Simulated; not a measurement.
Results of LDA (PAW) for 1T (CdI2-type) MgCl2.

Run with plane-wave cutoff 500 eV, 12×12×8 k mesh (along the axes of the cell as run), gaussian smearing 0.02 eV, scalar-relativistic PAW data made under PBE.

Cell (relaxed at this level):

```cif
data_Cl2Mg
_chemical_formula_sum 'Mg1 Cl2'
_space_group_name_H-M_alt 'P-3m1'
_space_group_IT_number 164
_space_group_name_Hall '-P 3 2"'
_cell_length_a 3.56530
_cell_length_b 3.56530
_cell_length_c 5.69036
_cell_angle_alpha 90.000
_cell_angle_beta 90.000
_cell_angle_gamma 120.000
loop_
_atom_site_label
_atom_site_type_symbol
_atom_site_symmetry_multiplicity
_atom_site_Wyckoff_symbol
_atom_site_fract_x
_atom_site_fract_y
_atom_site_fract_z
_atom_site_occupancy
Mg1 Mg 1 a 0.00000 0.00000 0.00000 1
Cl1 Cl 2 d 0.33333 0.66667 0.23932 1
```

Problem. Predict the band gap.

Solution. 
band gap: 5.34 eV (on the SCF k mesh)

Note: the volume lies 8 % below that of the published cell.

Static lattice: no zero-point or thermal effects.

Cost on a shared machine: around 100 core-seconds (rough).
